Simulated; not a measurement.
## Response to strain in K2Te

Start from K2Te in the anti-fluorite structure (space group Fm-3m, No. 225; a = 8.0909 Å). Axes: x, y, z lie along the cube axes.

Strains are applied to the cell and any free atomic positions relax; under biaxial strain the out-of-plane vector relaxes too.

The values are results of PBEsol (plane waves to 420 eV, PAW, spin-orbit coupling left out), not measurements.

```json
[
 {"biaxial strain, plane normal [111], relaxed out of plane (%)": "0", "out-of-plane strain (%)": "0.00"},
 {"biaxial strain, plane normal [111], relaxed out of plane (%)": "0.42", "out-of-plane strain (%)": "-0.30"},
 {"biaxial strain, plane normal [111], relaxed out of plane (%)": "0.83", "out-of-plane strain (%)": "-0.64"},
 {"biaxial strain, plane normal [111], relaxed out of plane (%)": "1.25", "out-of-plane strain (%)": "-0.98"},
 {"biaxial strain, plane normal [111], relaxed out of plane (%)": "1.67", "out-of-plane strain (%)": "-1.35"},
 {"biaxial strain, plane normal [111], relaxed out of plane (%)": "2.08", "out-of-plane strain (%)": "?"},
 {"biaxial strain, plane normal [111], relaxed out of plane (%)": "2.5", "out-of-plane strain (%)": "-2.01"}
]
```

### Question
Fit ε⊥ = −νε + γε² (strains in %) to the rows shown and predict the withheld row.

### Answer
Least squares on the printed values gives ν = 0.76 (the biaxial Poisson response) and γ = -0.017 (largest residual 0.03 %); this predicts -1.66 %, and the run gives -1.64 %, 0.02 higher.

Whether these cells are dynamically stable was not tested.

The program is an electronic-structure code.
